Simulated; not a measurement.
Unnamed-code run on InSe (R3m, 4 atoms in the cell): self-consistent single point.

Method of the run: PBEsol, PAW files made with PBE (plane waves; the unnamed code).

```
InSe
1.0
    2.01323     1.16234     8.56548
   -2.01323     1.16234     8.56548
    0.00000    -2.32468     8.56548
In Se
2 2
Direct
  0.11230   0.11230   0.11230
  0.00183   0.00183   0.00183
  0.61971   0.61971   0.61971
  0.82581   0.82581   0.82581
```

Reference input (self-consistent single point, DFT, PBEsol, plane waves, PAW files made with PBE): basis.ecutwfc = 420 eV; kpoints.mp_grid.grid = 7 7 7; hamiltonian.xc = pbesol; hamiltonian.pseudopotentials = {kind: paw} (the program's default PAW files); scf.occupations.method = fixed. This run's input differs from it in these lines:

```diff
@@ -19,2 +19,3 @@
   occupations: { method: fixed }
+  convergence: { dr2_threshold: 1.0e-01 eV }
 output:
```

Output (repeated stretches shortened):

```
SCF iter   1: F=—  HF=-21903.847331 eV  |F-HF|=—  |Δ(HF+E_count)|=         —  Δρ=4.77e-2  dr2=1.40e1  ethr=3.10e-3  ⟨swp⟩=5.0  Hψ=5343  notcnv=0  defer=174
all-band conjugate gradients solve this SCF's bands
preconditioner: auto → Resta (q_TF=auto, 2.416 Å⁻¹)
SCF iter   2: F=—  HF=-21901.442044 eV  |F-HF|=—  |Δ(HF+E_count)|=    2.41e0  Δρ=1.86e-2  dr2=4.25e-1  ethr=3.10e-3  ⟨swp⟩=3.5  Hψ=3062  notcnv=0  defer=172
SCF iter   3: F=—  HF=-21901.309345 eV  |F-HF|=—  |Δ(HF+E_count)|=   1.33e-1  Δρ=1.07e-2  dr2=1.09e-1  ethr=7.33e-4  ⟨swp⟩=2.1  Hψ=3050  notcnv=0  defer=169
SCF iter   4: F=-21901.270316 eV  HF=-21901.276986 eV  |F-HF|=6.67e-3  |Δ(HF+E_count)|=   3.24e-2  Δρ=1.48e-3  dr2=5.92e-3  ethr=1.72e-4  ⟨swp⟩=8.8  Hψ=10973  notcnv=0
solved again in the potential of the output density, both published band edges move by more than their bars of 0.00611 and 0.00611 eV — the edges read 6.475 …
SCF 1 converged in 4 iterations: F = -21901.270316 eV  dr2 = 5.92e-3
Stability not checked: this state was not tested for a lower state beside it, because too few of the mixer's solves of this state at the end of the SCF gave a …
Free energy (F): -21901.270316 eV
Internal energy: -21901.270316 eV  (E = F + TS)
E sigma→0 (E₀):  -21901.270316 eV
Fermi energy:    6.475209 eV
--- Forces (eV/Å), atoms counted from 1 ---
  atom   1  In     0.00000000    -0.00000000    -0.65601063
  atom   2  In    -0.00000000    -0.00000000     0.35815691
  atom   3  Se     0.00000000    -0.00000000    -0.11515606
  atom   4  Se    -0.00000000    -0.00000000     0.40925274
--- Stress (GPa, compression-positive) ---
        0.376892       0.000000       0.000000
        0.000000       0.376892       0.000000
       -0.000000       0.000000      -0.411511
  P = ⅓ Tr σ = 0.1141 GPa (1.141 kbar)
  The stress holds the Pulay correction. Without it, at fixed plane waves, as pw.x and ABINIT print it: P = 0.1001 GPa
```

The run converged in 4 iterations. Against the reference run the free energy goes up by 1.1 meV/atom, the pressure hardly changes (0.14 to 0.11 GPa), the largest force hardly changes (0.649 to 0.656 eV/Å) and the gap on the mesh hardly changes (0.613 to 0.611 eV).

The starting cell comes from a database of computed structures (which also holds hypothetical and non-ambient phases and stackings), without a prior relaxation at this level. Its lattice was rescaled by up to half a per cent. One atom was moved a little off its site on purpose. The unnamed code's pressure includes its estimate of the finite-basis (Pulay) stress. The stress also includes an estimate of the error left by incomplete SCF convergence, whose largest component is -0.64 GPa in this run and 0.001 GPa in the reference run, so the small change in pressure doesn't show that an uncorrected stress would stand so loose a threshold.

Keys are those of the unnamed code.
